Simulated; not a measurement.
End structure of a constructed model of the (111) surface of fcc Cu, a pseudomorphic layer of V in the host's stacking (bottom of the slab: a bare face, its two planes held):

```xyz
7
Lattice="2.5668 0.0000 0.0000 -1.2834 2.2229 0.0000 0.0000 0.0000 29.5000" Properties=species:S:1:pos:R:3 pbc="T T T"
Cu     0.0000     1.4819     8.2236
Cu     1.2834     0.7410    10.3194
Cu     0.0000     0.0000    12.4086
Cu     0.0000     1.4819    14.5051
Cu     1.2834     0.7410    16.6054
Cu     0.0000     0.0000    18.7207
V      0.0000     1.4819    20.9292
```

Model: 7-atom slab, 13.1 Å thick at the start with caps and adatoms (thin: gaps and levels are the slab's own), 17x17x1 mesh, Fermi-Dirac 0.1 eV, dipole correction, 2 atoms held, the rest relaxed; start symmetry kept, larger cells not searched; spin-polarised, no spin-orbit, no U. The starting moment vanished. In PBE it is, or lies within 0.01 eV a 1x1 cell of, the lowest of the 2 structures of its composition computed so far; subsurface sites and larger cells were not tried.

Question: Estimate the work function of the top face that PBE returns for this input.

Answer: 5.38 eV
